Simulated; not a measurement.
Consider this model of amorphous Si48N60.

```xyz
108
Lattice="10.9198 0.0680 -0.0728 0.0680 10.8298 -0.1372 -0.0728 -0.1372 10.9972" Properties=species:S:1:pos:R:3 pbc="T T T"
Si     4.5411     8.8933     7.4165
Si     8.3727     7.0107     6.0072
Si     4.3062     3.0846    -0.0533
Si     4.8907     3.2670     6.2579
Si     8.1445     1.3189     2.9833
Si     1.2614     1.2453     4.6410
Si     3.1744     2.0104     8.4642
Si     9.7652     8.9149     7.8282
Si     7.8344     1.9656     9.0755
Si     9.7028     6.5856     1.1817
Si    10.4616     4.7300     5.0473
Si     5.7344     4.0825     2.1954
Si     1.2562     8.0233     2.4689
Si     4.0692     0.2089     5.2671
Si     0.9162     5.1891     7.5004
Si     8.9604     9.9177     5.3035
Si     7.7904     7.5956     0.1599
Si     9.5346     2.0304     6.3216
Si    10.7146     2.1172     0.7189
Si     5.5593    10.4512     2.2015
Si     5.1704     8.9448     4.2398
Si     3.7724     6.5032     2.8964
Si     0.9935     5.1378     2.4448
Si     0.2858     7.6445     5.6386
Si     7.5277     4.2183     5.1397
Si     3.4423     8.7007     0.6038
Si     5.2455     6.2475     5.5546
Si     5.4314     9.0222    10.3387
Si     9.8285     6.7715     8.9009
Si     2.4837     2.7380     2.1479
Si     6.7008     1.5035     6.3721
Si     3.0548     6.9042     7.5087
Si     6.6784     1.7769     0.5007
Si     5.1065     6.1158     0.1377
Si     5.1326     0.7660     8.9332
Si     1.1904    10.6711     0.6417
Si    10.3548     0.4856     9.0580
Si     9.7615     3.7010     9.1116
Si     3.4967     4.8406     8.7041
Si     0.1962    10.0232     3.5357
Si     1.5544     9.0912     8.9790
Si     7.6925     4.6761     0.0120
Si     1.5010     3.6814    10.4517
Si     9.0449     3.9226     2.4958
Si     8.5477    10.1204    10.5844
Si     8.1018     8.6766     3.2148
Si     1.5546     0.8954     7.1623
Si     2.5011     4.3120     4.7859
N      7.1010     8.8847    10.5153
N      0.1242     8.0403     8.8175
N      6.7395     6.0377    10.8654
N      9.1808     3.6285     5.5715
N      8.0948     3.6825     9.5568
N      6.4782     9.2325     3.0806
N      9.9730     6.3973     5.4225
N      0.3853     6.6438     1.8296
N      8.4891     7.6605     1.8574
N      1.7078     4.1141     1.2439
N      4.4231     7.5378    10.6230
N      9.5344     2.0614     8.2151
N     10.7909     3.2183    10.4054
N      9.0181     4.9761     1.1411
N      4.7312     9.8953     0.7772
N      1.0869     4.3070     5.9305
N      4.3313     4.6416    10.2575
N     10.5413     4.5196     3.3225
N      6.6449     3.2539     6.2114
N      7.3316     4.0308     3.3593
N      2.9173     8.5488     8.0450
N      9.3814     2.2991     1.8886
N      4.3631    10.4145     3.5205
N      6.6325     3.5410     0.8085
N      4.2670     4.6412     5.3146
N     10.6929     0.5290    10.7475
N      5.0136     1.5461     5.7704
N      7.0386     5.8730     5.6213
N     10.3181     9.2123     6.1988
N      8.3052     0.7373     5.9931
N      2.4238     0.4514     5.7056
N      3.9647     3.4284     7.7171
N      0.9705    10.6502     8.2514
N      0.2459     1.5232     6.1015
N      0.8370     8.4067     4.1427
N      1.4647     6.7333     6.7388
N      4.2180     3.0044     1.7592
N      5.1713     9.8235     8.7906
N      2.3683     5.5231     3.5203
N      4.6775     7.2443     4.2139
N      2.7397     2.4938    10.1326
N      4.7227     7.1672     6.9546
N      4.9486     5.6718     1.8864
N      5.2249     1.5880    10.4711
N      2.0740     9.3968    10.6721
N      7.9987     8.4362     5.0359
N      9.3381    10.0193     3.5662
N      4.8717     9.6251     5.8723
N      9.2588     6.8745    10.5201
N      0.7657     9.6185     1.9491
N      6.5714     1.3358     8.0855
N      9.1362    10.2042     8.7402
N      2.1743     2.7242     3.9190
N      2.9237     7.7680     1.9948
N      7.8657     1.0420    10.5098
N      6.6637     0.8774     1.9662
N      1.4024     1.4755     1.4995
N      1.7739     4.6684     8.9783
N      8.7321     7.4847     7.6974
N     10.2562     5.1587     8.2679
```

Calculation: PBE, scalar-relativistic without spin-orbit coupling (plane waves to 420 eV, PAW). The usual formal charges leave 12 electrons over, so the level spacing at the Fermi energy parts defect or band states and needn't be the band gap.

The cell was made by melting and quenching with the CHGNet potential and then relaxed with DFT. N atoms were pushed apart under 1.9 Å during the dynamics, to hinder bonds among them. The hot cell started wider than the set density and was brought back towards it in steps. It is the lowest in DFT energy of 2 quenches. It is a model cell: composition and starting density were chosen by hand, and all elements were melted together. No dispersion term was used. Its density was set to 2.795 g/cm³. Cooling (nominally 150 K/ps over its main leg) ran many orders faster than in experiment, which tends to leave more defects and strain. Values belong to this one cell and scatter from quench to quench. The volume was held where the preparation left it and the shape relaxed, at a PBE pressure of -5.7 GPa (tension). Stress components on the final sampling reach 5.8 GPa.

Cut-offs for bonds: Si-Si 2.60 Å, Si-N 2.12 Å, N-N 1.70 Å. Two cations that share two anions don't count as bonded, nor two that share one unless they lie closer than Si-Si 2.38 Å.

Give the coordination numbers, mean bond lengths and angles.


| Item | Result |
|---|---|
| Mean coordination of Si by anions | 3.77 (2 with 2, 7 with 3, 39 with 4); 8 close contacts or bonds to cations besides |
| Mean coordination of N | 3.02 (59 with 3, 1 with 4) |
| Mean Si-N bond | 1.782 Å (spread 0.052 Å, 181 counted) |
| Mean Si-Si bond | 2.422 Å (spread 0.071 Å, 4 counted) |
| Bond angle at Si | mean 109.2°, spread 11.1° |
| Bond angle at N | mean 117.3°, spread 15.2° |

For each coordination number that departs from the most common one of its element, name one atom that has it, with its bonds. Where several atoms qualify, any of them will do.

Si5 has 2 (N104 1.85 Å, N70 1.92 Å); Si45 has 3 (N103 1.87 Å, N49 1.90 Å, N100 1.94 Å); N60 has 4 (Si38 1.88 Å, Si18 1.89 Å, Si9 1.91 Å, Si37 1.97 Å).
